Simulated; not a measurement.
The band gap in a series of structures.

Cell A: BaZrS3 (Pnma), 20 atoms in the cell; this is a cell whose start was taken from, or built on, an entry of a structure database, and that this text hasn't matched to a measured one, k-point mesh 5×5×4 on the run's own vectors.
```
BaZrS3
1.0
    0.00000     0.00000     7.03107
    7.16076     0.00000     0.00000
    0.00000    10.02792     0.00000
Ba Zr S
4 4 12
Direct
  0.01139   0.05106   0.25000
  0.98861   0.94894   0.75000
  0.51139   0.44894   0.75000
  0.48861   0.55106   0.25000
  0.50000   0.00000   0.00000
  0.00000   0.50000   0.00000
  0.00000   0.50000   0.50000
  0.50000   0.00000   0.50000
  0.56581   0.99307   0.25000
  0.43419   0.00693   0.75000
  0.06581   0.50693   0.75000
  0.93419   0.49307   0.25000
  0.79024   0.21021   0.96559
  0.20976   0.78979   0.03441
  0.29024   0.28979   0.03441
  0.70976   0.71021   0.96559
  0.70976   0.71021   0.53441
  0.29024   0.28979   0.46559
  0.20976   0.78979   0.46559
  0.79024   0.21021   0.53441
```

Cell B: BaZrS3 (Pnma), 20 atoms in the cell; this is a structure built by hand that this text hasn't matched to a measured one, k-point mesh 8×4×3 on the run's own vectors.
```xyz
20
Lattice="0.0000 -3.9032 0.0000 -8.8287 0.0000 0.0000 0.0000 0.0000 -14.4394" Properties=species:S:1:pos:R:3 pbc="T T T"
Ba    -8.2790    -2.9274   -11.9068
Ba    -0.5497    -0.9758    -2.5326
Ba    -4.9641    -0.9758    -4.6871
Ba    -3.8647    -2.9274    -9.7523
Zr    -2.9638    -0.9758   -13.5943
Zr    -5.8649    -2.9274    -0.8451
Zr    -1.4506    -2.9274    -6.3746
Zr    -7.3781    -0.9758    -8.0648
S     -2.8969    -0.9758    -7.3084
S     -5.9318    -2.9274    -7.1310
S     -1.5174    -2.9274    -0.0887
S     -7.3113    -0.9758   -14.3507
S     -6.9052    -2.9274    -3.0640
S     -1.9235    -0.9758   -11.3754
S     -6.3379    -0.9758   -10.2837
S     -2.4908    -2.9274    -4.1557
S     -4.5884    -2.9274   -12.9470
S     -4.2404    -0.9758    -1.4924
S     -8.6547    -0.9758    -5.7273
S     -0.1740    -2.9274    -8.7121
```

Plane-wave PAW calculations with the program, its default PAW set, cutoff 420 eV. The structures are at rest with PBE; other levels are single points on them. HSE06 runs on coarser k-point meshes, which give the PBE gaps of the finer ones within 0.03 eV. Neutral cells; Fermi-Dirac smearing of at most 0.05 eV in the solids, energies taken to zero width. The lattices are those relaxed with PBE, so at other levels the solids can be strained, which adds to the spread. Larger cells are relaxed from a start prepared with the learned potential CHGNet, on a coarser mesh till forces fall under 0.03 eV/Å, which some starts already meet. Cells are local rest points, mostly with their start's symmetry. Spin-orbit coupling is left out. A dispersion term ran beside these levels; it doesn't touch the electrons. Gaps are highest filled to lowest empty Kohn-Sham level on the run's k-point mesh, states of defects and surfaces included; edges off the mesh make the true gap smaller, and under 0.08 eV counts as none; a gap is called direct where the least direct separation is within 0.02 eV of it.

Problem. Give the band gap (eV) at the level HSE06, cell by cell.

Solution. 
```csv
cell,HSE06
A,1.84
B,1.57
```

With HSE06 the value of A exceeds that of B by 0.27 eV.

Problem. How do the other levels compare?

Solution. 
| system | PBE |
|---|---|
| A | 1.06 |
| B | 0.77 |

With PBE the value of A exceeds that of B by 0.29 eV.
